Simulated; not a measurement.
Step 2 of the relaxation of Si vacancy + N on the Si site + N on the Si site + O interstitial in silicon, charge 0: positions (Å) and forces (eV/Å). These are PBE, PAW (plane waves to 420 eV) values and carry that method's errors. Γ-point k-points, no spin polarisation. The relaxation began from host sites, with small random moves. Other starts of this defect can end lower.

```
216
Lattice="16.4100 0.0000 0.0000 0.0000 16.4100 0.0000 0.0000 0.0000 16.4100" Properties=species:S:1:pos:R:3:forces:R:3 pbc="T T T"
Si    -0.0026    -0.0002     0.0030    0.0319   -0.0074   -0.0561
Si    -0.0004     2.7371     2.7382   -0.0057   -0.0357   -0.0313
Si     1.3660     1.3653     1.3675   -0.0066    0.0721    0.0029
Si     1.3710     4.1041     4.1025   -0.0128   -0.0089    0.0177
Si     2.7314     0.0024     2.7350    0.0436   -0.0364   -0.0203
Si     2.7371     2.7378     0.0016   -0.0374   -0.0504   -0.0197
Si     4.1045     1.3623     4.1042   -0.0074    0.0220    0.0241
Si     4.1020     4.0988     1.3673    0.0651    0.0134    0.0360
Si    -0.0037    -0.0009     5.4748    0.0251   -0.0110   -0.0115
Si    -0.0018     2.7385     8.2060   -0.0259   -0.0575   -0.0712
Si     1.3710     1.3702     6.8385   -0.0302   -0.0105    0.0144
Si     1.3642     4.1082     9.5707   -0.0202    0.0232    0.0329
Si     2.7382    -0.0038     8.2022   -0.0482   -0.0114   -0.0613
Si     2.7396     2.7369     5.4712    0.0002   -0.0051   -0.0245
Si     4.1024     1.3623     9.5704    0.0173    0.0160    0.0153
Si     4.1075     4.1057     6.8399    0.0002   -0.0168   -0.0137
Si    -0.0133    -0.0155    10.9401   -0.0675   -0.0127   -0.0533
Si    -0.0005     2.7324    13.6776   -0.0009    0.0453   -0.0014
Si     1.3589     1.3651    12.3036   -0.0087   -0.0415    0.0431
Si     1.3712     4.1056    15.0433   -0.0260   -0.0091   -0.0173
Si     2.7332     0.0048    13.6730    0.0245   -0.0151   -0.0042
Si     2.7303     2.7329    10.9364    0.0241    0.0136   -0.0005
Si     4.1049     1.3706    15.0433   -0.0439   -0.0057   -0.0266
Si     4.1064     4.0998    12.3067    0.0243    0.0335    0.0139
Si    -0.0003     5.4739     0.0010    0.0055   -0.0139   -0.0379
Si     0.0033     8.2028     2.7355   -0.0091    0.0539    0.0014
Si     1.3694     6.8368     1.3719   -0.0088    0.0012   -0.0347
Si     1.3676     9.5781     4.1020    0.0121   -0.0705    0.0079
Si     2.7378     5.4680     2.7317    0.0051   -0.0040    0.0338
Si     2.7320     8.2011    -0.0012    0.0003   -0.0303   -0.0549
Si     4.1038     6.8347     4.1028    0.0005    0.0437   -0.0364
Si     4.1048     9.5710     1.3616   -0.0131    0.0318    0.0199
Si    -0.0012     5.4675     5.4705    0.0514    0.0413    0.0041
Si    -0.0026     8.2080     8.2033    0.0175   -0.0330    0.0055
Si     1.3681     6.8422     6.8390   -0.0251   -0.0451   -0.0083
Si     1.3652     9.5759     9.5741   -0.0129   -0.0521   -0.0016
Si     2.7384     5.4702     8.2045   -0.0118    0.0481   -0.0534
Si     2.7359     8.2024     5.4691    0.0046    0.0407   -0.0034
Si     4.1041     6.8413     9.5727    0.0968    0.0019    0.0668
Si     4.1030     9.5708     6.8413    0.0175   -0.0061   -0.0280
Si    -0.0112     5.4824    10.9341   -0.0281    0.0127    0.0811
Si    -0.0101     8.2124    13.6561   -0.1073   -0.1491   -0.0616
Si     1.3651     6.8419    12.3035    0.0132   -0.0339   -0.0227
Si     1.3611     9.5703    15.0347   -0.0014    0.0913    0.0174
Si     2.7360     5.4718    13.6684   -0.0241   -0.0190    0.0102
Si     2.7384     8.2053    10.9386   -0.0235    0.0657    0.0175
Si     4.1032     6.8324    15.0399    0.0155    0.0181    0.0276
Si     4.1096     9.5775    12.3036    0.0032   -0.0339    0.0199
Si     0.0003    10.9429     0.0000   -0.0259   -0.0856   -0.0130
Si    -0.0024    13.6733     2.7328    0.0023    0.0736    0.0425
Si     1.3664    12.3036     1.3664    0.0413    0.0455   -0.0277
Si     1.3679    15.0439     4.1017   -0.0259   -0.0401    0.0367
Si     2.7379    10.9432     2.7319    0.0126   -0.0408    0.0229
Si     2.7358    13.6764    -0.0071   -0.0251   -0.0019    0.0053
Si     4.1071    12.3065     4.1010   -0.0004    0.0342    0.0166
Si     4.0985    15.0398     1.3640   -0.0021    0.0417    0.0298
Si    -0.0016    10.9375     5.4771   -0.0790    0.0664   -0.0002
Si    -0.0164    13.6618     8.2060   -0.0187   -0.0765   -0.1031
Si     1.3690    12.3052     6.8339   -0.0332    0.0168    0.0475
Si     1.3624    15.0400     9.5664   -0.0497   -0.0608    0.0646
Si     2.7317    10.9359     8.2043    0.0152    0.0320    0.0155
Si     2.7389    13.6731     5.4707   -0.0247    0.0279   -0.0298
Si     4.0991    12.3052     9.5711    0.0326   -0.0004   -0.0164
Si     4.1079    15.0346     6.8413   -0.0018   -0.0002   -0.0025
Si    -0.0053    10.9397    10.9408   -0.0132    0.0252    0.0349
Si    -0.0043    13.6749    13.6734    0.0160   -0.0709    0.0141
Si     1.3677    12.3087    12.3036   -0.0309   -0.0132    0.0194
Si     1.3659    15.0434    15.0365   -0.0301    0.0373    0.0263
Si     2.7362    10.9395    13.6748   -0.0076    0.0072   -0.0608
Si     2.7327    13.6756    10.9347   -0.0026   -0.0074    0.0161
Si     4.1081    12.3100    15.0335    0.0384   -0.0963    0.0034
Si     4.0995    15.0430    12.3024    0.0216    0.0359   -0.0107
Si     5.4657    -0.0002    -0.0024    0.0253   -0.0101    0.0225
Si     5.4722     2.7331     2.7407   -0.0158    0.0170   -0.0292
Si     6.8354     1.3650     1.3684    0.0087    0.0340   -0.0300
Si     6.8403     4.1033     4.1074   -0.0283    0.0113   -0.0206
Si     8.2057     0.0013     2.7315    0.0094    0.0109    0.0508
Si     8.2066     2.7358     0.0011   -0.0498   -0.0619   -0.0296
Si     9.5775     1.3665     4.1026   -0.0657   -0.0140    0.0232
Si     9.5733     4.0996     1.3715    0.0287    0.0375   -0.0253
Si     5.4707    -0.0044     5.4742    0.0367    0.0114   -0.0191
Si     5.4710     2.7332     8.2057    0.0391    0.0556   -0.0221
Si     6.8411     1.3677     6.8416    0.0023   -0.0323   -0.0264
Si     6.8484     4.1048     9.5724    0.0269    0.0460    0.0310
Si     8.2070    -0.0040     8.2066   -0.0517   -0.0331   -0.0002
Si     8.2058     2.7381     5.4716    0.0240   -0.0489   -0.0013
Si     9.5767     1.3681     9.5680   -0.0104   -0.0481    0.0052
Si     9.5772     4.1059     6.8318    0.0306    0.0072    0.0251
Si     5.4762    -0.0081    10.9303    0.0285   -0.0466    0.1150
Si     5.4751     2.7326    13.6759   -0.0046   -0.0089   -0.0352
Si     6.8389     1.3641    12.3006   -0.0328   -0.0062    0.0108
Si     6.8407     4.1010    15.0406   -0.0245    0.0375    0.0189
Si     8.2045    -0.0103    13.6631   -0.0949   -0.0926   -0.1031
Si     8.2102     2.7305    10.9385    0.0063    0.0267    0.0058
Si     9.5726     1.3650    15.0341    0.0632   -0.0321    0.0155
Si     9.5767     4.1031    12.3014   -0.0096    0.0282    0.0357
Si     5.4729     5.4681     0.0028   -0.0102   -0.0060   -0.0201
Si     5.4738     8.2044     2.7333   -0.0222   -0.0351    0.0631
Si     6.8390     6.8399     1.3694    0.0380   -0.0307   -0.0362
Si     6.8389     9.5739     4.1078    0.0455    0.0656    0.0616
Si     8.2072     5.4706     2.7406   -0.0682    0.0184   -0.0222
Si     8.2069     8.2096     0.0008   -0.0058   -0.0239   -0.0217
Si     9.5736     6.8394     4.1056    0.0910    0.0673    0.0834
Si     9.5706     9.5720     1.3702   -0.0018    0.0528   -0.0004
Si     5.4737     5.4770     5.4723    0.0064   -0.0460    0.0009
Si     5.4834     8.2170     8.2137    0.0647    0.0705   -0.1189
Si     6.8406     6.8408     6.8434    0.0619    0.0345    0.0206
Si     6.8702     9.6095     9.5656    0.1222    0.1745    0.0816
Si     8.2274     5.4826     8.2067    0.0167    0.0909   -0.0937
Si     8.2204     8.2209     5.4953   -0.0349   -0.0688    0.1103
Si     9.6058     6.8777     9.5664    0.1363    0.2897    0.1658
Si     9.6074     9.6001     6.8961    0.3067    0.2643    0.1163
Si     5.4839     5.4774    10.9423    0.0070    0.0513   -0.0544
Si     5.4729     8.2051    13.6786   -0.0257    0.0450   -0.0298
Si     6.8591     6.8648    12.3084    0.0449   -0.0146    0.1272
Si     6.8434     9.5746    15.0366   -0.0137   -0.0618    0.0046
Si     8.2070     5.4708    13.6765    0.0487    0.0319   -0.0464
Si     8.2299     8.2613    10.9463    0.5498    0.2366   -0.1328
Si     9.5740     6.8402    15.0443   -0.0172   -0.0402   -0.0320
Si     9.6756     9.6772    12.3447    1.7786    1.5194   -0.2800
Si     5.4747    10.9379    -0.0049   -0.0056    0.0598    0.0017
Si     5.4702    13.6773     2.7318   -0.0261   -0.0079    0.0166
Si     6.8353    12.3099     1.3692    0.0211   -0.0088   -0.0359
Si     6.8391    15.0411     4.0983    0.0158    0.0090    0.0407
Si     8.2028    10.9433     2.7380    0.0075   -0.0381   -0.0255
Si     8.2060    13.6789     0.0025    0.0057   -0.0486    0.0060
Si     9.5730    12.3035     4.1017    0.0344    0.0296    0.0302
Si     9.5715    15.0457     1.3671    0.0310   -0.0437    0.0444
Si     5.4715    10.9413     5.4767    0.0618   -0.0350    0.0500
Si     5.4756    13.6683     8.2074   -0.0004    0.0513    0.0051
Si     6.8546    12.3074     6.8508    0.0919   -0.0702    0.0381
Si     6.8565    15.0190     9.5803    0.1520   -0.1157   -0.0300
Si     8.2999    11.0376     8.2666    0.8506    1.6726    1.0648
Si     8.2075    13.6732     5.4676   -0.0854    0.0271   -0.0306
N      9.4973    12.3879     9.4564   -0.9954    0.9816   -0.8984
Si     9.5692    15.0219     6.8493   -0.0422    0.0297   -0.0014
Si     5.4785    10.9467    10.9371   -0.0323   -0.0262    0.0150
Si     5.4797    13.6725    13.6566    0.1183    0.1656   -0.0518
Si     6.8717    12.3175    12.2717    0.1062   -0.2082   -0.0754
Si     6.8386    15.0435    15.0430   -0.0333   -0.0340   -0.0501
Si     8.2059    10.9506    13.6741    0.0197    0.0862    0.0062
Si     8.3058    13.5716    10.8300    0.8754   -0.7854   -1.6460
Si     9.5736    12.3123    15.0474   -0.0771    0.0230    0.0410
Si     9.5655    15.0124    12.2744    0.1628   -0.1305   -0.0988
Si    10.9386    -0.0049    -0.0027    0.0118    0.0144   -0.0444
Si    10.9426     2.7336     2.7323    0.0052   -0.0128    0.0437
Si    12.3092     1.3658     1.3629   -0.0434   -0.0079    0.0082
Si    12.3038     4.1061     4.1026    0.0785   -0.0271    0.0059
Si    13.6703    -0.0048     2.7364    0.0452   -0.0112    0.0450
Si    13.6741     2.7393    -0.0012    0.0440   -0.0165   -0.0752
Si    15.0389     1.3638     4.1035    0.0246    0.0102   -0.0306
Si    15.0411     4.1028     1.3647    0.0031    0.0308    0.0615
Si    10.9353    -0.0100     5.4774    0.0523    0.0093    0.0578
Si    10.9405     2.7337     8.2008    0.0081    0.0291    0.0108
Si    12.3086     1.3633     6.8406   -0.0361   -0.0055   -0.0593
Si    12.3068     4.1027     9.5682   -0.0305    0.0467    0.0209
Si    13.6583    -0.0106     8.2146   -0.0368   -0.1177   -0.1185
Si    13.6759     2.7326     5.4674   -0.0505   -0.0021    0.0159
Si    15.0343     1.3649     9.5709    0.0038   -0.0247    0.0925
Si    15.0392     4.1019     6.8324   -0.0015   -0.0065    0.0449
Si    10.9381    -0.0053    10.9378    0.0464   -0.0325    0.0025
Si    10.9442     2.7349    13.6734   -0.0224    0.0068   -0.0491
Si    12.3065     1.3607    12.3058   -0.0085    0.0351   -0.0182
Si    12.3058     4.1116    15.0363   -0.0110    0.0047   -0.0389
Si    13.6689    -0.0049    13.6755    0.0326   -0.0329   -0.0379
Si    13.6714     2.7383    10.9408   -0.0026   -0.0381    0.0082
Si    15.0400     1.3629    15.0396   -0.0002    0.0208    0.0287
Si    15.0423     4.1030    12.3083    0.0375    0.0059   -0.0445
Si    10.9408     5.4681     0.0005   -0.0214    0.0455    0.0218
Si    10.9394     8.2043     2.7298    0.0144   -0.0030    0.0342
Si    12.3115     6.8388     1.3638   -0.0120   -0.0191    0.0126
Si    12.3054     9.5709     4.1009    0.0126   -0.0139    0.0482
Si    13.6731     5.4736     2.7375    0.0374   -0.0276   -0.0330
Si    13.6778     8.2061    -0.0033   -0.0366    0.0125    0.0048
Si    15.0468     6.8383     4.1022   -0.0419   -0.0006    0.0171
Si    15.0425     9.5688     1.3657    0.0355    0.0267    0.0422
Si    10.9493     5.4777     5.4745   -0.0939    0.0747    0.0544
Si    11.0660     8.3176     8.2849    1.5260    0.7886    1.0199
Si    12.3072     6.8609     6.8541   -0.0016    0.0718    0.0572
N     12.4132     9.4884     9.4446    0.9306   -1.0254   -0.9691
Si    13.6729     5.4702     8.1998    0.0363    0.0139   -0.0261
Si    13.6804     8.2064     5.4710    0.0154   -0.0400   -0.0330
Si    15.0215     6.8561     9.5661   -0.0803    0.0734   -0.0309
Si    15.0292     9.5752     6.8521   -0.1060    0.0211    0.0305
Si    10.9391     5.4806    10.9369   -0.0013   -0.0449    0.0145
Si    10.9492     8.2027    13.6742   -0.0358    0.0042    0.0409
Si    12.3118     6.8745    12.2705   -0.0971    0.1394   -0.2120
Si    12.3085     9.5710    15.0447    0.0220   -0.0446    0.0410
Si    13.6758     5.4840    13.6570    0.0674    0.1100   -0.0586
Si    13.5726     8.3049    10.7877   -0.8798    0.9647   -1.2938
Si    15.0443     6.8421    15.0356    0.0075   -0.0107    0.0002
Si    15.0078     9.5634    12.2730   -0.1961    0.1619   -0.2295
Si    10.9399    10.9399     0.0047    0.0117   -0.0036   -0.0351
Si    10.9432    13.6708     2.7347   -0.0533    0.0121   -0.0168
Si    12.3131    12.3062     1.3682   -0.0097    0.0010   -0.0061
Si    12.3019    15.0352     4.1121   -0.0327   -0.0262    0.0048
Si    13.6758    10.9382     2.7396    0.0040   -0.0120   -0.0394
Si    13.6797    13.6757     0.0002   -0.0345   -0.0308   -0.0132
Si    15.0394    12.3097     4.1071    0.0000   -0.1087    0.0605
Si    15.0415    15.0454     1.3675   -0.0052   -0.0380    0.0114
Si    10.9431    10.9416     5.4745   -0.0098   -0.0200   -0.0431
Si    10.8190    13.5906     8.2587   -1.4035   -1.0088    1.1930
Si    12.2830    12.2745     6.8985   -0.3504   -0.1899    0.0942
Si    12.2755    15.0034     9.5647   -0.2258   -0.2012    0.1119
Si    13.5713    10.8209     8.2718   -0.7472   -1.5712    1.1312
Si    13.6632    13.6611     5.4922    0.0235    0.0259    0.1733
Si    15.0102    12.2727     9.5620   -0.1636   -0.3168    0.0312
Si    15.0365    15.0404     6.8455   -0.0279    0.0065   -0.0256
Si    10.9320    13.6698    13.6690    0.0096    0.0015   -0.0494
Si    12.2008    12.1925    12.3231   -1.6311   -1.8201   -0.0814
Si    12.3093    15.0343    15.0380   -0.0108    0.0060    0.0018
Si    13.6705    10.9311    13.6739    0.0545    0.0277   -0.0053
Si    13.6190    13.5930    10.9263   -0.2533    0.0122    0.0400
Si    15.0413    12.3044    15.0434    0.0093    0.0360   -0.0720
Si    15.0161    15.0121    12.3076   -0.1888   -0.1283   -0.0226
O     11.0110    10.8603    11.8484   -0.2352    0.2194    0.8031
```

The cell's energy here lies 3.58 eV above the relaxed end, reached after 7 steps.
